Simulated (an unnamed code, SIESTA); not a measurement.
An unnamed-code input for a self-consistent single point of Ba2PdO3 (Immm, 6 atoms in the cell) (DFT, PBEsol, plane waves, PAW files made with PBE):

Unnamed-code input:
```yaml
crystal:
  lattice:
    - [-1.93974000, 2.05751000, 6.68574500]
    - [1.93974000, -2.05751000, 6.68574500]
    - [1.93974000, 2.05751000, -6.68574500]
  atoms:
    - { symbol: Ba, position: [0.64529000, 0.64529000, 0.00000000] }
    - { symbol: Ba, position: [0.35471000, 0.35471000, 0.00000000] }
    - { symbol: Pd, position: [0.00000000, 0.00000000, 0.00000000] }
    - { symbol: O, position: [0.84579000, 0.84579000, 0.00000000] }
    - { symbol: O, position: [0.15421000, 0.15421000, 0.00000000] }
    - { symbol: O, position: [0.50000000, 0.00000000, 0.50000000] }
kpoints:
  mp_grid: { grid: [6, 6, 6] }
hamiltonian:
  xc: pbesol
  pseudopotentials: { paw: { folder: ./paw }, kind: paw }
scf:
  occupations: { method: fermi_dirac, width: 0.1 }
output:
  forces: true
  eigenvalues: true
  stress: true
```

Problem. Translate this input to SIESTA.

Solution. This is the input that was run; spellings and numerical settings could be chosen otherwise.

```
# files in the folder: Ba.psml Pd.psml O.psml (PseudoDojo PBEsol standard)
SystemName  Ba2PdO3
SystemLabel Ba2PdO3

NumberOfAtoms                6
NumberOfSpecies              3
%block ChemicalSpeciesLabel
  1 56 Ba
  2 46 Pd
  3 8 O
%endblock ChemicalSpeciesLabel
LatticeConstant              1.0 Ang
%block LatticeVectors
    -1.939740000    2.057510000    6.685745000
     1.939740000   -2.057510000    6.685745000
     1.939740000    2.057510000   -6.685745000
%endblock LatticeVectors
AtomicCoordinatesFormat      Bohr
%block AtomicCoordinatesAndAtomicSpecies
    -0.000000000    0.000000000   16.305480668  1
    -0.000000000    0.000000000    8.962973311  1
     0.000000000    0.000000000    0.000000000  2
    -0.000000000   -0.000000000   21.371805690  3
    -0.000000000    0.000000000    3.896648288  3
     0.000000000    3.888130399    0.000000000  3
%endblock AtomicCoordinatesAndAtomicSpecies

XC.functional                GGA
XC.authors                   PBEsol
PAO.BasisSize                TZP
PAO.EnergyShift              0.005 Ry
MeshCutoff                   400 Ry
%block kgrid.MonkhorstPack
    6   0   0  0.0
    0   6   0  0.0
    0   0   6  0.0
%endblock kgrid.MonkhorstPack
OccupationFunction           FD
ElectronicTemperature        0.1 eV

MaxSCFIterations             150
SCF.Mixer.Method             Broyden
SCF.Mixer.Weight             0.2
SCF.Mixer.History            6
SCF.DM.Tolerance             1.0E-04
Diag.ParallelOverK           true
WriteForces                  true
Charge.Mulliken              end
```

Basis settings and potentials, where a program has them, do not carry over. This input uses DFT, GGA PBEsol, numerical atomic orbitals TZP, PseudoDojo PBEsol standard norm-conserving potentials (rewritten from UPF to PSML).

The starting cell comes from a database of computed structures (which also holds hypothetical and non-ambient phases and stackings), without a prior relaxation at this level.
